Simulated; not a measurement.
# Al2Au with two functionals, 2 layers

The reference is Al$_{2}$Au (space group Fm-3m, No. 225; a = 6.060 Å). Axes: x, y, z lie along the cube axes.

(Cell as relaxed with PBE.)

Levels (PAW): PBE (420 eV, no spin-orbit coupling); PBEsol (420 eV, scalar-relativistic without spin-orbit coupling).

Each level relaxes its own structure.

| base | PBE | PBEsol |
|---|---|---|
| volume per atom | 18.54 Å³ | 18.02 Å³ |
| lattice parameter a | 6.060 Å | 6.002 Å |
| band gap | zero | zero |

One thing is altered: a free-standing slab of 2 layers (6 atoms, 3 a layer) is cut normal to [111], with 15 Å of vacuum and the in-plane cell held at bulk.

| quantity | PBE | PBEsol |
|---|---|---|
| excess energy per area of both faces (slab less bulk energy over the cell's area: twice a surface energy) (uncertain by up to 0.06 J/m²) | 2.0 J/m² | [?] |
| shortest interatomic distance | 2.574 Å | [?] |
| band gap | zero | [?] |

Q: What does PBEsol give?

A: 
- excess energy per area of both faces (slab less bulk energy over the cell's area: twice a surface energy) (uncertain by up to 0.06 J/m²), PBEsol: 2.4 J/m²
- shortest interatomic distance, PBEsol: 2.551 Å
- band gap, PBEsol: zero

PBE's excess energy per area of both faces lies 0.35 J/m² below PBEsol's; PBE's shortest interatomic distance lies 0.023 Å above PBEsol's (0.9 %); the two agree on the band gap. Neither level is exact; PBEsol is the comparison here, not a measurement.

The excess energy carries the mismatch between the slab's and the bulk's meshes. Stability against distortions was not tested.
